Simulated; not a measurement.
Consider this model of amorphous Bi$_{20}$Se$_{30}$. The frame is taken from the quench, at a set temperature of 300 K (mean kinetic temperature of the stretch 314 K), run with the CHGNet potential and a short-range wall. The volume is set by the preparation, not predicted. It is a model cell: composition and starting density were chosen by hand, and all elements were melted together. Levels lie close to the Fermi energy in this frame, and no moments were tried. The stretch lasted under a few ps.

```
CELL_PARAMETERS angstrom
     11.59766     0.00000     0.00000
      0.00000    11.59766     0.00000
      0.00000     0.00000    11.59766
ATOMIC_POSITIONS crystal
  Bi 0.61724 0.03524 0.08781
  Bi 0.00798 0.14139 0.62550
  Bi 0.24136 0.48833 0.49201
  Bi 0.72305 0.57439 0.59252
  Bi 0.43075 0.18552 0.60878
  Bi 0.77855 0.66280 0.18359
  Bi 0.95159 0.34312 0.29523
  Bi 0.97174 0.98348 0.18011
  Bi 0.63292 0.76202 0.81412
  Bi 0.30136 0.90872 0.39793
  Bi 0.20256 0.12629 0.92560
  Bi 0.29521 0.75731 0.06604
  Bi 0.67085 0.23735 0.39212
  Bi 0.10987 0.78579 0.75747
  Bi 0.51086 0.46635 0.14233
  Bi 0.73507 0.91255 0.52407
  Bi 0.32885 0.19682 0.24215
  Bi 0.67042 0.20307 0.79417
  Bi 0.37661 0.49522 0.83650
  Bi 0.99545 0.41879 0.84405
  Se 0.57559 0.39474 0.68238
  Se 0.88904 0.11531 0.40120
  Se 0.36552 0.28343 0.98333
  Se 0.09541 0.20870 0.15489
  Se 0.19521 0.12304 0.45353
  Se 0.82159 0.00382 0.73955
  Se 0.47948 0.69660 0.20233
  Se 0.18563 0.56347 0.95140
  Se 0.20468 0.35473 0.68681
  Se 0.49902 0.03968 0.88057
  Se 0.18815 0.73399 0.54731
  Se 0.83159 0.30573 0.64978
  Se 0.98415 0.49884 0.47134
  Se 0.08057 0.90435 0.96475
  Se 0.38407 0.73632 0.80065
  Se 0.88009 0.64802 0.77005
  Se 0.92604 0.21904 0.92215
  Se 0.70567 0.47305 0.36289
  Se 0.26972 0.44792 0.24861
  Se 0.86494 0.76803 0.39875
  Se 0.33385 0.98837 0.14671
  Se 0.78795 0.86070 0.05340
  Se 0.25888 0.03989 0.68522
  Se 0.44988 0.34386 0.43607
  Se 0.93801 0.51755 0.11328
  Se 0.65203 0.54381 0.96416
  Se 0.55635 0.75682 0.57516
  Se 0.52820 0.02494 0.33801
  Se 0.13578 0.80141 0.27009
  Se 0.66978 0.27138 0.13521
```

Calculation: PBE-D3(BJ), scalar-relativistic without spin-orbit coupling, PAW (unnamed code default set, large-core Se) (plane waves to 420 eV). Sampling: one k-point at (1/4, 1/4, 1/4); Fermi-Dirac width 0.05 eV; no spin polarisation. One k-point is coarse where levels lie close to the Fermi energy, as here: forces can move by some tenths of an eV/Å on a denser mesh.

**Question.** What static pressure (without the ions' kinetic part) does the frame have on this sampling and cutoff?

**Answer.** -13.7 kbar

**Question.** Predict the force on each atom.

**Answer.** 
```
atom     Fx     Fy     Fz
----  -----  -----  -----
Bi1   -0.75   0.02   0.47
Bi2   -0.76  -0.06   0.17
Bi3   -0.90   0.79  -0.78
Bi4    0.50  -0.35  -0.80
Bi5    0.05  -0.01  -0.01
Bi6   -1.02  -0.35   0.47
Bi7   -0.60   1.16  -0.08
Bi8    0.82  -0.45   0.10
Bi9   -0.34   0.35   0.77
Bi10  -0.12  -0.02   0.06
Bi11  -0.50  -0.72  -0.27
Bi12  -0.33   0.29  -0.02
Bi13  -0.41  -0.35  -0.35
Bi14  -0.17  -0.53   0.25
Bi15  -0.47   0.25   0.36
Bi16  -0.54   0.64  -1.00
Bi17  -0.37   1.66   0.70
Bi18   0.67  -0.22   0.51
Bi19   0.08  -0.32  -0.19
Bi20  -0.03   0.81  -0.46
Se21  -0.57   0.45   0.18
Se22   0.24  -0.44   0.21
Se23   0.76   0.49   0.34
Se24   0.28  -0.61  -0.29
Se25   0.87  -0.10  -1.03
Se26   0.31  -0.43  -0.08
Se27   0.14   0.33   0.27
Se28  -0.76  -0.03  -0.07
Se29   0.07  -0.33   0.77
Se30   0.26  -0.77  -0.06
Se31   0.16  -0.11  -0.39
Se32   0.47   0.79  -0.60
Se33   1.27  -0.34  -0.19
Se34   0.08   0.47   0.36
Se35   0.16   0.12   0.64
Se36   0.05   0.23   0.17
Se37   0.07  -0.92   0.23
Se38   0.14   0.41  -0.55
Se39  -0.49  -0.02   0.09
Se40   0.32  -0.08   0.31
Se41   0.30  -0.60  -0.96
Se42   0.13   0.54  -0.60
Se43  -0.56  -0.62   1.36
Se44  -0.37   0.05  -0.49
Se45   0.74  -0.24  -0.27
Se46  -0.07   0.18  -0.44
Se47   0.45  -0.29   0.40
Se48   0.86   0.24   0.72
Se49  -0.71  -0.07  -0.46
Se50   0.58  -0.89   0.53
```
(forces in eV/Å)
